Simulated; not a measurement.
We look at the energy of configuration A over configuration B. The value is E(A) − E(B).

Cell A: a supercell of 108 sites of Al (fcc, Fm-3m) with Mn on an Al site (12 Al at 2.80 Å); spin state with PBE: net moment 2.1 μB a cell, k-point mesh 3×3×3.
```yaml
crystal:
  lattice:
    - [12.12333, 0.00000, 0.00000]
    - [0.00000, 12.12333, 0.00000]
    - [0.00000, 0.00000, 12.12333]
  atoms:
    - { symbol: Mn, position: [0.00000, 0.00000, 0.00000] }
    - { symbol: Al, position: [0.00000, 0.16346, 0.16346] }
    - { symbol: Al, position: [0.16346, 0.00000, 0.16346] }
    - { symbol: Al, position: [0.16346, 0.16346, 0.00000] }
    - { symbol: Al, position: [0.00000, 0.00000, 0.33576] }
    - { symbol: Al, position: [0.00000, 0.16729, 0.50000] }
    - { symbol: Al, position: [0.16729, 0.00000, 0.50000] }
    - { symbol: Al, position: [0.16584, 0.16584, 0.33193] }
    - { symbol: Al, position: [0.00000, 0.00000, 0.66424] }
    - { symbol: Al, position: [0.00000, 0.16346, 0.83654] }
    - { symbol: Al, position: [0.16346, 0.00000, 0.83654] }
    - { symbol: Al, position: [0.16584, 0.16584, 0.66807] }
    - { symbol: Al, position: [0.00000, 0.33576, 0.00000] }
    - { symbol: Al, position: [0.00000, 0.50000, 0.16729] }
    - { symbol: Al, position: [0.16584, 0.33193, 0.16584] }
    - { symbol: Al, position: [0.16729, 0.50000, 0.00000] }
    - { symbol: Al, position: [0.00000, 0.33278, 0.33278] }
    - { symbol: Al, position: [0.00000, 0.50000, 0.50000] }
    - { symbol: Al, position: [0.16680, 0.33311, 0.50000] }
    - { symbol: Al, position: [0.16680, 0.50000, 0.33311] }
    - { symbol: Al, position: [0.00000, 0.33278, 0.66722] }
    - { symbol: Al, position: [0.00000, 0.50000, 0.83271] }
    - { symbol: Al, position: [0.16584, 0.33193, 0.83416] }
    - { symbol: Al, position: [0.16680, 0.50000, 0.66689] }
    - { symbol: Al, position: [0.00000, 0.66424, 0.00000] }
    - { symbol: Al, position: [0.00000, 0.83654, 0.16346] }
    - { symbol: Al, position: [0.16584, 0.66807, 0.16584] }
    - { symbol: Al, position: [0.16346, 0.83654, 0.00000] }
    - { symbol: Al, position: [0.00000, 0.66722, 0.33278] }
    - { symbol: Al, position: [0.00000, 0.83271, 0.50000] }
    - { symbol: Al, position: [0.16680, 0.66689, 0.50000] }
    - { symbol: Al, position: [0.16584, 0.83416, 0.33193] }
    - { symbol: Al, position: [0.00000, 0.66722, 0.66722] }
    - { symbol: Al, position: [0.00000, 0.83654, 0.83654] }
    - { symbol: Al, position: [0.16584, 0.66807, 0.83416] }
    - { symbol: Al, position: [0.16584, 0.83416, 0.66807] }
    - { symbol: Al, position: [0.33576, 0.00000, 0.00000] }
    - { symbol: Al, position: [0.33193, 0.16584, 0.16584] }
    - { symbol: Al, position: [0.50000, 0.00000, 0.16729] }
    - { symbol: Al, position: [0.50000, 0.16729, 0.00000] }
    - { symbol: Al, position: [0.33278, 0.00000, 0.33278] }
    - { symbol: Al, position: [0.33311, 0.16680, 0.50000] }
    - { symbol: Al, position: [0.50000, 0.00000, 0.50000] }
    - { symbol: Al, position: [0.50000, 0.16680, 0.33311] }
    - { symbol: Al, position: [0.33278, 0.00000, 0.66722] }
    - { symbol: Al, position: [0.33193, 0.16584, 0.83416] }
    - { symbol: Al, position: [0.50000, 0.00000, 0.83271] }
    - { symbol: Al, position: [0.50000, 0.16680, 0.66689] }
    - { symbol: Al, position: [0.33278, 0.33278, 0.00000] }
    - { symbol: Al, position: [0.33311, 0.50000, 0.16680] }
    - { symbol: Al, position: [0.50000, 0.33311, 0.16680] }
    - { symbol: Al, position: [0.50000, 0.50000, 0.00000] }
    - { symbol: Al, position: [0.33270, 0.33270, 0.33270] }
    - { symbol: Al, position: [0.33375, 0.50000, 0.50000] }
    - { symbol: Al, position: [0.50000, 0.33375, 0.50000] }
    - { symbol: Al, position: [0.50000, 0.50000, 0.33375] }
    - { symbol: Al, position: [0.33270, 0.33270, 0.66730] }
    - { symbol: Al, position: [0.33311, 0.50000, 0.83320] }
    - { symbol: Al, position: [0.50000, 0.33311, 0.83320] }
    - { symbol: Al, position: [0.50000, 0.50000, 0.66625] }
    - { symbol: Al, position: [0.33278, 0.66722, 0.00000] }
    - { symbol: Al, position: [0.33193, 0.83416, 0.16584] }
    - { symbol: Al, position: [0.50000, 0.66689, 0.16680] }
    - { symbol: Al, position: [0.50000, 0.83271, 0.00000] }
    - { symbol: Al, position: [0.33270, 0.66730, 0.33270] }
    - { symbol: Al, position: [0.33311, 0.83320, 0.50000] }
    - { symbol: Al, position: [0.50000, 0.66625, 0.50000] }
    - { symbol: Al, position: [0.50000, 0.83320, 0.33311] }
    - { symbol: Al, position: [0.33270, 0.66730, 0.66730] }
    - { symbol: Al, position: [0.33193, 0.83416, 0.83416] }
    - { symbol: Al, position: [0.50000, 0.66689, 0.83320] }
    - { symbol: Al, position: [0.50000, 0.83320, 0.66689] }
    - { symbol: Al, position: [0.66424, 0.00000, 0.00000] }
    - { symbol: Al, position: [0.66807, 0.16584, 0.16584] }
    - { symbol: Al, position: [0.83654, 0.00000, 0.16346] }
    - { symbol: Al, position: [0.83654, 0.16346, 0.00000] }
    - { symbol: Al, position: [0.66722, 0.00000, 0.33278] }
    - { symbol: Al, position: [0.66689, 0.16680, 0.50000] }
    - { symbol: Al, position: [0.83271, 0.00000, 0.50000] }
    - { symbol: Al, position: [0.83416, 0.16584, 0.33193] }
    - { symbol: Al, position: [0.66722, 0.00000, 0.66722] }
    - { symbol: Al, position: [0.66807, 0.16584, 0.83416] }
    - { symbol: Al, position: [0.83654, 0.00000, 0.83654] }
    - { symbol: Al, position: [0.83416, 0.16584, 0.66807] }
    - { symbol: Al, position: [0.66722, 0.33278, 0.00000] }
    - { symbol: Al, position: [0.66689, 0.50000, 0.16680] }
    - { symbol: Al, position: [0.83416, 0.33193, 0.16584] }
    - { symbol: Al, position: [0.83271, 0.50000, 0.00000] }
    - { symbol: Al, position: [0.66730, 0.33270, 0.33270] }
    - { symbol: Al, position: [0.66625, 0.50000, 0.50000] }
    - { symbol: Al, position: [0.83320, 0.33311, 0.50000] }
    - { symbol: Al, position: [0.83320, 0.50000, 0.33311] }
    - { symbol: Al, position: [0.66730, 0.33270, 0.66730] }
    - { symbol: Al, position: [0.66689, 0.50000, 0.83320] }
    - { symbol: Al, position: [0.83416, 0.33193, 0.83416] }
    - { symbol: Al, position: [0.83320, 0.50000, 0.66689] }
    - { symbol: Al, position: [0.66722, 0.66722, 0.00000] }
    - { symbol: Al, position: [0.66807, 0.83416, 0.16584] }
    - { symbol: Al, position: [0.83416, 0.66807, 0.16584] }
    - { symbol: Al, position: [0.83654, 0.83654, 0.00000] }
    - { symbol: Al, position: [0.66730, 0.66730, 0.33270] }
    - { symbol: Al, position: [0.66689, 0.83320, 0.50000] }
    - { symbol: Al, position: [0.83320, 0.66689, 0.50000] }
    - { symbol: Al, position: [0.83416, 0.83416, 0.33193] }
    - { symbol: Al, position: [0.66730, 0.66730, 0.66730] }
    - { symbol: Al, position: [0.66807, 0.83416, 0.83416] }
    - { symbol: Al, position: [0.83416, 0.66807, 0.83416] }
    - { symbol: Al, position: [0.83416, 0.83416, 0.66807] }
```

Cell B: a supercell of 108 sites of Al (fcc, Fm-3m) with Mn on an Al site (12 Al at 2.77 Å); spin state with PBE: run without spin, k-point mesh 3×3×3.
```
CELL_PARAMETERS angstrom
     12.12333     0.00000     0.00000
      0.00000    12.12333     0.00000
      0.00000     0.00000    12.12333
ATOMIC_POSITIONS crystal
  Mn 0.00000 0.00000 0.00000
  Al 0.00000 0.16143 0.16143
  Al 0.16143 0.00000 0.16143
  Al 0.16143 0.16143 0.00000
  Al 0.00000 0.00000 0.33593
  Al 0.00000 0.16685 0.50000
  Al 0.16685 0.00000 0.50000
  Al 0.16522 0.16522 0.33134
  Al 0.00000 0.00000 0.66407
  Al 0.00000 0.16143 0.83857
  Al 0.16143 0.00000 0.83857
  Al 0.16522 0.16522 0.66866
  Al 0.00000 0.33593 0.00000
  Al 0.00000 0.50000 0.16685
  Al 0.16522 0.33134 0.16522
  Al 0.16685 0.50000 0.00000
  Al 0.00000 0.33260 0.33260
  Al 0.00000 0.50000 0.50000
  Al 0.16668 0.33294 0.50000
  Al 0.16668 0.50000 0.33294
  Al 0.00000 0.33260 0.66740
  Al 0.00000 0.50000 0.83315
  Al 0.16522 0.33134 0.83478
  Al 0.16668 0.50000 0.66706
  Al 0.00000 0.66407 0.00000
  Al 0.00000 0.83857 0.16143
  Al 0.16522 0.66866 0.16522
  Al 0.16143 0.83857 0.00000
  Al 0.00000 0.66740 0.33260
  Al 0.00000 0.83315 0.50000
  Al 0.16668 0.66706 0.50000
  Al 0.16522 0.83478 0.33134
  Al 0.00000 0.66740 0.66740
  Al 0.00000 0.83857 0.83857
  Al 0.16522 0.66866 0.83478
  Al 0.16522 0.83478 0.66866
  Al 0.33593 0.00000 0.00000
  Al 0.33134 0.16522 0.16522
  Al 0.50000 0.00000 0.16685
  Al 0.50000 0.16685 0.00000
  Al 0.33260 0.00000 0.33260
  Al 0.33294 0.16668 0.50000
  Al 0.50000 0.00000 0.50000
  Al 0.50000 0.16668 0.33294
  Al 0.33260 0.00000 0.66740
  Al 0.33134 0.16522 0.83478
  Al 0.50000 0.00000 0.83315
  Al 0.50000 0.16668 0.66706
  Al 0.33260 0.33260 0.00000
  Al 0.33294 0.50000 0.16668
  Al 0.50000 0.33294 0.16668
  Al 0.50000 0.50000 0.00000
  Al 0.33208 0.33208 0.33208
  Al 0.33344 0.50000 0.50000
  Al 0.50000 0.33344 0.50000
  Al 0.50000 0.50000 0.33344
  Al 0.33208 0.33208 0.66792
  Al 0.33294 0.50000 0.83332
  Al 0.50000 0.33294 0.83332
  Al 0.50000 0.50000 0.66656
  Al 0.33260 0.66740 0.00000
  Al 0.33134 0.83478 0.16522
  Al 0.50000 0.66706 0.16668
  Al 0.50000 0.83315 0.00000
  Al 0.33208 0.66792 0.33208
  Al 0.33294 0.83332 0.50000
  Al 0.50000 0.66656 0.50000
  Al 0.50000 0.83332 0.33294
  Al 0.33208 0.66792 0.66792
  Al 0.33134 0.83478 0.83478
  Al 0.50000 0.66706 0.83332
  Al 0.50000 0.83332 0.66706
  Al 0.66407 0.00000 0.00000
  Al 0.66866 0.16522 0.16522
  Al 0.83857 0.00000 0.16143
  Al 0.83857 0.16143 0.00000
  Al 0.66740 0.00000 0.33260
  Al 0.66706 0.16668 0.50000
  Al 0.83315 0.00000 0.50000
  Al 0.83478 0.16522 0.33134
  Al 0.66740 0.00000 0.66740
  Al 0.66866 0.16522 0.83478
  Al 0.83857 0.00000 0.83857
  Al 0.83478 0.16522 0.66866
  Al 0.66740 0.33260 0.00000
  Al 0.66706 0.50000 0.16668
  Al 0.83478 0.33134 0.16522
  Al 0.83315 0.50000 0.00000
  Al 0.66792 0.33208 0.33208
  Al 0.66656 0.50000 0.50000
  Al 0.83332 0.33294 0.50000
  Al 0.83332 0.50000 0.33294
  Al 0.66792 0.33208 0.66792
  Al 0.66706 0.50000 0.83332
  Al 0.83478 0.33134 0.83478
  Al 0.83332 0.50000 0.66706
  Al 0.66740 0.66740 0.00000
  Al 0.66866 0.83478 0.16522
  Al 0.83478 0.66866 0.16522
  Al 0.83857 0.83857 0.00000
  Al 0.66792 0.66792 0.33208
  Al 0.66706 0.83332 0.50000
  Al 0.83332 0.66706 0.50000
  Al 0.83478 0.83478 0.33134
  Al 0.66792 0.66792 0.66792
  Al 0.66866 0.83478 0.83478
  Al 0.83478 0.66866 0.83478
  Al 0.83478 0.83478 0.66866
```

Computed with an electronic-structure code (plane waves, PAW), the program's default PAW set, cutoff 420 eV, 500 eV for r2SCAN. The structures are at rest with PBE, within the held lattices; other levels are single points on them. Neutral cells; Fermi-Dirac smearing of at most 0.10 eV in the solids, energies taken to zero width. The lattices are those relaxed with PBE, so at other levels the solids can be strained, which adds to the spread. Larger cells are relaxed from a start prepared with the learned potential CHGNet, on a coarser mesh till forces fall under 0.03 eV/Å, which some starts already meet. A dispersion term (D3(BJ), or D4 for r2SCAN) was computed beside these levels and is taken off wherever the name lacks it. Nuclei at rest; no vibrational terms. Cells are local rest points, mostly with their start's symmetry. Spin states are those reached from the starting moments, not proven ground states. No correction for cell size. The state moves with the level: A has a net moment of 2.7 μB with r2SCAN and 2.1 μB with PBE. Cell A has symmetry Pm-3m within 0.02 Å and got no random move, so less symmetric positions, which may lie lower, weren't tried. Cell B has symmetry Pm-3m within 0.02 Å and got no random move, so less symmetric positions, which may lie lower, weren't tried.

Question: What is the computed value (r2SCAN)?

Answer: -0.73 eV for A less B, so A lies lower.

Question: What do the other levels give, and how wide is the spread?

Answer: 
```json
[
 {"Level": "PBE", "value (eV)": "-0.09", "less r2SCAN": "0.64"}
]
```

The levels shown span 0.64 eV, from r2SCAN (-0.73) to PBE (-0.09).

The program is a code for electronic structure.
